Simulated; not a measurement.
Consider TlBr in the CsCl type structure (space group Pm-3m, No. 221; a = 4.053 Å). Axes: x, y, z lie along the cube axes.

Now apply this change: tensor shear ε_xy = +0.57 % (engineering shear γ = 0.0114), atoms relaxed at fixed cell.

Method: PBE (PAW; 420 eV plane waves; no SOC).

Problem. Give the band edges at the high-symmetry points of the new zone, measured from its valence-band maximum.

Solution. 
```csv
point,valence edge (eV),conduction edge (eV)
Γ,-1.05,7.00
Y,-0.55,4.77
C₀,-0.55,4.77
Σ₀,-0.55,4.77
Z,0.00,1.99
A₀,-1.65,2.33
E₀,-1.65,2.33
T,-1.65,2.32
S,0.00,1.99
R,-0.55,4.81
```

The gap is 1.99 eV, direct at S.

With Tl present, leaving out spin-orbit coupling can change the band edges. The cells carry an imposed strain or load. Stability against distortions was not tested. k-point labels follow each cell's own Brillouin zone.
